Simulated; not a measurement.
# zincblende CuCl (F-43m) under hydrostatic pressure

Cell and atoms are relaxed with PBEsol to each stress (compression positive); bands and masses by PBEsol, rigid bands (plane waves, PAW, scalar-relativistic).

```cif
data_ClCu
_chemical_formula_sum 'Cu1 Cl1'
_space_group_name_H-M_alt 'P 1'
_space_group_IT_number 1
_cell_length_a 3.74056
_cell_length_b 3.74056
_cell_length_c 3.74056
_cell_angle_alpha 60.000
_cell_angle_beta 60.000
_cell_angle_gamma 60.000
loop_
_space_group_symop_operation_xyz
  'x, y, z'
loop_
_atom_site_label
_atom_site_type_symbol
_atom_site_fract_x
_atom_site_fract_y
_atom_site_fract_z
_atom_site_occupancy
Cu1 Cu 0.00000 0.00000 0.00000 1
Cl1 Cl 0.25000 0.25000 0.25000 1
```

```json
[
 {"stress (GPa)": "-2.00", "ln(V/V₀) (%)": "3.50", "gap (eV)": "0.486", "mean mₑ*": "0.23"},
 {"stress (GPa)": "0", "ln(V/V₀) (%)": "0", "gap (eV)": "0.556", "mean mₑ*": "0.23"},
 {"stress (GPa)": "5.00", "ln(V/V₀) (%)": "-6.72", "gap (eV)": "0.705", "mean mₑ*": "0.24"},
 {"stress (GPa)": "15.00", "ln(V/V₀) (%)": "-15.91", "gap (eV)": "0.939", "mean mₑ*": "0.25"}
]
```

 Masses are conductivity masses at 300 K in electron masses, harmonic means over x, y and z.

Task: Estimate the bulk modulus from the two loads next to zero.

Result: B ≈ −Δp/Δln V = 7.00 GPa/10.22 % = 68 GPa (PBEsol), a mean over this interval.

Task: How fast does the gap move on either side of zero load?

Result: Under tension, (0.486 − 0.556) eV over -2.00 GPa = 35 meV/GPa, or about -2.0 eV per unit ln V; under compression, (0.705 − 0.556) eV over 5.00 GPa = 30 meV/GPa, or about -2.2 eV per unit ln V. The two slopes part by 5 meV/GPa; gaps are resolved to about 0.01 eV, which allows 7 meV/GPa, so these rows don't tell them apart.

Masses are those of dilute carriers in rigid bands with one relaxation time, without polarons. Third decimals of gaps are kept for the arithmetic. Spin-orbit coupling is left out; it splits the top of the valence band and so changes the gap and its response. Every relaxation keeps the zincblende phase (space group F-43m under this load), so a transition, a distortion that breaks the symmetry or fracture can't show.
